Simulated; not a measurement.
# Energy of GeSe (space group No. 186) less that of GeSe (space group No. 62), by level of theory

The No. 186 phase is a hypothetical structure, relaxed from a wurtzite-type start; No. 62 is the layered GeS-type phase. No measured value is used here.

```tsv
level (code)	value (meV/atom)
PBE	101
PBEsol	149
PBE-D3(BJ)	177
```

PBE-D3(BJ): a distance lies near a switch of the dispersion term, which can move the cell. Each level is taken at its own relaxed cell. The program's density-functional and Hartree–Fock values are scalar-relativistic unless marked +SOC, with PAW data made under PBE.

The program is an electronic-structure code.
